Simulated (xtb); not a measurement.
xtb 6.7.1, GFN1-xTB: Ni(F)2(dme) (C[O]1CC[O](C)->[Ni]<-1([F])[F]), charge 0, multiplicity 3, 19 atoms. The geometry is a generated start, not checked to be a minimum at this level.

```
Property                  Result
-----------------  -------------
run flags                 --grad
method                  GFN1-xTB
--acc                1 (default)
--etemp (K)        300 (default)
basis functions               62
valence electrons             62
```

```xyz
19

Ni     1.8873    -0.4047     0.1868
F      1.2924    -1.9215     0.8610
F      3.3857     0.4519     0.0017
C     -0.0643     0.7649     2.4229
O      0.2271     0.8604     1.0383
C     -0.9243     0.7368     0.2190
C     -0.4546     0.7707    -1.2389
O      0.4450    -0.2836    -1.5330
C     -0.1848    -1.5104    -1.8840
H      0.8850     0.8729     2.9447
H     -0.5048    -0.2075     2.6647
H     -0.7505     1.5660     2.7195
H     -1.6121     1.5726     0.4097
H     -1.4385    -0.2103     0.4398
H      0.1140     1.6923    -1.3996
H     -1.3163     0.7381    -1.9167
H     -0.8329    -1.8814    -1.0852
H      0.6157    -2.2283    -2.0482
H     -0.7689    -1.3791    -2.8025
```

Charge 0 and multiplicity 3 are set for this test and not shown to be the ground state. GFN-xTB has no spin term: --uhf 2 sets the occupations alone.

One run each on 1 thread. Values of broydamp tried: 0.02, 0.05, 0.1, 0.2, 0.4 (default), 0.6, 0.8, 1.

Problem. Which value of broydamp needs the fewest SCC iterations, and what happens away from it?

Solution. Fewest SCC iterations, within one of each other: 0.4 (default) with 11, 0.6 with 12. The count rises to 20 at 0.02. All converge to one solution.

```
broydamp       SCC iterations            end
-------------  --------------  -------------
0.02                       20  same solution
0.05                       19  same solution
0.1                        17  same solution
0.2                        14  same solution
0.4 (default)              11  same solution
0.6                        12  same solution
0.8                        13  same solution
1                          14  same solution
```
